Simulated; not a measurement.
A periodic model of amorphous Si26O51 on polar orthorhombic HfO2 (001): Atoms 1 to 120 are the crystal's; the lateral cell is the crystal's, and c was relaxed.

```xyz
197
Lattice="10.5877 0.0000 0.0000 0.0000 10.1382 0.0000 0.0000 0.0000 24.7124" Properties=species:S:1:pos:R:3 pbc="T T T"
Hf     2.7888     3.5396     1.4881
Hf     0.0762     1.2056     1.4842
Hf     2.8114     8.6039     1.4092
Hf     0.1005     6.2923     1.5085
Hf     8.1338     3.4730     1.4380
Hf     5.3439     1.2348     1.4123
Hf     8.1169     8.6224     1.5899
Hf     5.3345     6.2845     1.5316
Hf     5.0448     3.6545     3.9293
Hf     2.4209     1.2728     4.0447
Hf     5.0544     8.7360     3.9824
Hf     2.4101     6.3626     4.0638
Hf    10.3382     3.6593     3.9503
Hf     7.6832     1.2877     4.0362
Hf    10.3613     8.7267     4.0005
Hf     7.7126     6.3400     4.0875
Hf     2.7949     3.6974     6.5154
Hf     0.1635     1.3439     6.5556
Hf     2.8167     8.7806     6.5448
Hf     0.1306     6.4029     6.5827
Hf     8.1157     3.6985     6.4952
Hf     5.4400     1.3536     6.5461
Hf     8.1153     8.7747     6.5619
Hf     5.4403     6.4002     6.5408
Hf     5.1157     3.7936     9.0179
Hf     2.4678     1.3532     9.1548
Hf     5.1477     8.7987     9.0709
Hf     2.4855     6.4524     9.0643
Hf    10.4196     3.7182     9.0998
Hf     7.7932     1.3771     9.0299
Hf    10.4490     8.8181     9.1553
Hf     7.7852     6.4173     9.1108
Hf     2.7782     3.9048    11.5292
Hf     0.1903     1.4405    11.8344
Hf     3.0238     8.8884    11.5971
Hf     0.1610     6.3918    11.6723
Hf     8.0349     3.6708    11.5267
Hf     5.5201     1.4391    11.5285
Hf     8.2048     8.8973    11.5693
Hf     5.4830     6.3763    11.7119
O      1.2794     2.4980     0.1809
O      3.7469     2.0256     0.1375
O      1.3191     7.4995     0.0686
O      3.7743     7.0144     0.1606
O      6.6093     2.3728    24.7019
O      9.0761     1.9375     0.1941
O      6.6078     7.5257     0.2567
O      9.0757     7.0525     0.3846
O      4.5402     4.4885     1.2851
O      1.8601     0.1267     0.5633
O      4.4989     9.6137     1.1244
O      1.8749     5.1847     0.6421
O      9.8383     4.4972     1.2985
O      7.1794     0.1324     0.7866
O      9.8454     9.5644     1.2659
O      7.1483     5.1704     0.8140
O      1.3191     2.6339     2.7378
O      3.9515     2.1623     2.7354
O      1.3358     7.7140     2.7049
O      3.9501     7.2691     2.7491
O      6.6069     2.6429     2.6532
O      9.2464     2.1535     2.7562
O      6.6085     7.7091     2.7952
O      9.2869     7.2386     2.8550
O      3.1807     4.5491     3.5256
O      0.6564     0.3183     3.3989
O      3.2107     9.6276     3.4624
O      0.6591     5.3979     3.4174
O      8.4755     4.5230     3.5538
O      5.9291     0.3249     3.3769
O      8.4956     9.6111     3.5530
O      5.9136     5.4152     3.4594
O      1.1972     2.7226     5.2947
O      3.8645     2.2793     5.3086
O      1.1980     7.7876     5.3135
O      3.8575     7.3579     5.3112
O      6.4894     2.7143     5.2374
O      9.1661     2.2686     5.3024
O      6.4952     7.8014     5.3367
O      9.1477     7.3530     5.3674
O      4.5945     4.6521     5.9174
O      1.9303     0.3640     5.9428
O      4.5851     9.7426     5.9090
O      1.9283     5.4501     5.9690
O      9.8980     4.6695     5.9103
O      7.2237     0.3764     5.9545
O      9.8958     9.7391     5.9394
O      7.2302     5.4392     5.9644
O      1.4110     2.7386     7.8678
O      4.0355     2.3146     7.9123
O      1.4092     7.8373     7.9091
O      4.0653     7.4045     7.8605
O      6.7040     2.7447     7.7750
O      9.3570     2.3351     7.8556
O      6.7223     7.8274     7.9083
O      9.3667     7.4157     7.9131
O      3.3148     4.7243     8.3798
O      0.7319     0.3806     8.4883
O      3.3357     9.7702     8.4245
O      0.6740     5.4597     8.4596
O      8.6368     4.7007     8.4337
O      6.0176     0.3825     8.4275
O      8.6652     9.7657     8.4735
O      6.0081     5.4667     8.3942
O      1.2259     2.7602    10.4104
O      3.8883     2.4056    10.5734
O      1.2923     7.9244    10.6021
O      3.8809     7.4267    10.4432
O      6.5991     2.8183    10.2690
O      9.1856     2.3556    10.4231
O      6.5548     7.8728    10.5540
O      9.1985     7.3919    10.4713
O      4.5618     4.8439    10.7407
O      1.9553     0.4402    11.1519
O      4.5482     9.9410    10.7445
O      1.8396     5.4731    10.8200
O      9.7752     4.7462    11.0279
O      7.2273     0.4590    10.9540
O      9.8604     9.9578    10.9399
O      7.2002     5.4394    10.9107
Si     7.7071     1.2100    24.3317
Si     5.3664     7.7732    20.7385
Si     8.8763     1.7046    17.4473
Si     5.6942     9.2702    13.7203
Si     7.6919     6.3777    24.5477
Si     6.8149     3.8799    18.6799
Si     3.5324     4.9846    14.6773
Si     9.0305     9.0511    18.9417
Si     0.6566     2.8662    19.2065
Si     1.0443     0.6914    21.6262
Si     4.9255     8.9256    16.6337
Si     1.4755     8.4354    19.8455
Si     3.6750     3.2341    19.4595
Si     6.6822     6.8972    18.1520
Si     2.4222     7.9328    15.1351
Si     9.0724     4.3382    20.9301
Si     8.8939     9.8163    22.0034
Si     0.4341     8.8575    13.8629
Si     2.3314     1.3928    24.2982
Si     8.1645     7.0147    21.8331
Si     2.3810     6.3489    24.2690
Si     2.9630     5.9637    21.1997
Si     0.9801     4.0869    14.1540
Si     8.9223     2.8789    14.7003
Si     6.2522     4.2622    14.0903
Si     4.0166    10.1294    19.2915
O     10.3429     2.2239    17.9733
O      0.7976     8.2417    15.3768
O      1.9786     6.8900    20.2141
O      0.9268     1.6848    20.3559
O      2.2683     4.0895    15.1666
O      4.2658     6.8924    21.5473
O     10.2882     3.6909    15.0425
O      5.7293     7.5414    16.9612
O      7.0007     5.3222    17.8337
O      5.6325     6.9228    19.3910
O      3.8652     1.5692    19.7661
O      2.1274     8.4652    13.4780
O      0.0144     8.5024    19.0596
O      3.3754     4.4624    20.6110
O      7.6438     3.8976    14.8566
O      3.1459     6.4943    15.1791
O      1.4066     3.0064    12.9449
O      5.7201     9.4496    15.3250
O     10.2019     0.5759    22.3981
O      3.5912     5.0115    13.0414
O      4.8370     9.3021    20.4551
O      9.9992     7.9711    12.9393
O      1.3943     9.2806    21.2402
O      7.5594     3.9724    20.1053
O      4.9593     4.2993    15.1200
O      7.5778     2.6359    17.8597
O      8.8317     1.6760    15.7779
O      7.2243     8.9337    13.2610
O      2.2084     1.1510    22.7055
O      6.2497     3.1805    12.7965
O      0.7070     5.5133    13.3942
O      4.7142     8.1460    12.9259
O      8.0023     7.8498    18.4545
O      4.8705     9.9858    17.8745
O      2.2039     3.2458    18.6747
O      0.2549     0.2824    13.5467
O     10.3916     4.1106    19.7793
O      5.1429     3.6158    18.7875
O      8.7952     0.1199    17.8604
O      8.6288     9.7593    20.3865
O      3.3493     8.8290    16.0896
O      6.7684     7.8345    21.5337
O      7.7350     0.4704    22.8878
O      5.1171     0.5907    13.2387
O      6.3365     5.7401    13.4072
O      9.0691     8.2545    22.4704
O      8.9059     6.1338    20.7225
O      2.3228     5.8017    22.7377
O      2.6175     9.2813    18.9916
O      7.7598     5.9417    23.0236
O      9.0532     2.5101    13.0640
```

Calculation: PBE, scalar-relativistic without spin-orbit coupling (plane waves to 420 eV, PAW).

The film was packed at random, melted and quenched on the CHGNet potential while the crystal's atoms were held, annealed with the faces free, and all was then relaxed with DFT. O atoms were pushed apart under 1.9 Å during the dynamics, to hinder bonds among them. The hot cell started wider than the set density and was brought back towards it in steps. It is the lowest in DFT energy of 8 quenches. It is a model cell: composition and starting density were chosen by hand. No dispersion term was used.

Neighbours within Hf-Hf 3.34 Å, Hf-O 2.54 Å, Hf-Si 2.89 Å, O-O 1.58 Å, O-Si 1.96 Å, Si-Si 2.60 Å count as bonded. Two cations that share two anions don't count as bonded, nor two that share one unless they lie closer than Hf-Hf 3.25 Å, Hf-Si 2.81 Å, Si-Si 2.38 Å.

### Question
Which bonds join crystal and film, and how many per nm² of interface (two interfaces a cell)?

### Answer
Hf-O: 17 (7.9 per nm²), O-Si: 12 (5.6 per nm²).

### Question
Give the coordination and bond lengths of the film's atoms.

### Answer

| Quantity | Result |
|---|---|
| Mean coordination of O | 2.12 (45 with 2, 6 with 3) |
| Mean coordination of Si by anions | 3.96 (1 with 3, 25 with 4) |
| Mean O-Si bond | 1.653 Å (spread 0.039 Å) |
| Bond angle at O | mean 132.8°, spread 17.2° |
| Bond angle at Si | mean 109.2°, spread 7.2° |

### Question
How many Si atoms have 0, 1, 2, 3 and 4 or more oxygen neighbours?

### Answer
3: 1, 4: 25.
